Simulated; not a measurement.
## A computed series for Si: response to strain

Base system: Si in the diamond structure (space group Fd-3m, No. 227; a = 5.470 Å).

Strains are applied to the cell and any free atomic positions relax.

All numbers come from PBE, PAW, 420 eV (no spin-orbit coupling).

| variant | electron mass | pressure | shortest interatomic distance |
|---|---|---|---|
| base | 0.94 mₑ along k, 0.20 mₑ across (off the special points) | 0.0 kbar | 2.369 Å |
| isotropic strain −2.50 % | 0.94 mₑ along k, 0.19 mₑ across (off the special points) | 79.2 kbar | 2.309 Å |
| isotropic strain −2.00 % | 0.92 mₑ along k, 0.19 mₑ across (off the special points) | 61.2 kbar | 2.321 Å |
| isotropic strain −1.50 % | 0.94 mₑ along k, 0.19 mₑ across (off the special points) | 44.3 kbar | 2.333 Å |
| isotropic strain −1.00 % | 0.94 mₑ along k, 0.19 mₑ across (off the special points) | 28.5 kbar | 2.345 Å |
| isotropic strain −0.50 % | 0.94 mₑ along k, 0.20 mₑ across (off the special points) | [?] | 2.357 Å |
| isotropic strain +0.50 % | 0.94 mₑ along k, 0.20 mₑ across (off the special points) | -12.9 kbar | 2.381 Å |
| isotropic strain +1.00 % | 0.94 mₑ along k, 0.20 mₑ across (off the special points) | -24.9 kbar | 2.392 Å |
| isotropic strain +1.50 % | 0.99 mₑ along k, 0.20 mₑ across (off the special points) | -36.0 kbar | 2.404 Å |
| isotropic strain +2.50 % | 0.99 mₑ along k, 0.20 mₑ across (off the special points) | -56.0 kbar | 2.428 Å |

Complete the table.


- isotropic strain −0.50 %, pressure: 13.7 kbar

The levels and masses belong to the bands next to the band gap. Masses are band curvatures over ±0.01 Å⁻¹ around the lowest sampled k-point, which can lie beside the true minimum. The sampled point hops as the cell is strained (from 0.87 of Γ–X in the base to 0.80 at +1.50 %), so the small jumps in the mass along k are no measure of the response to strain. Along k means along the line from Γ to the band edge. Whether these cells are dynamically stable was not tested.
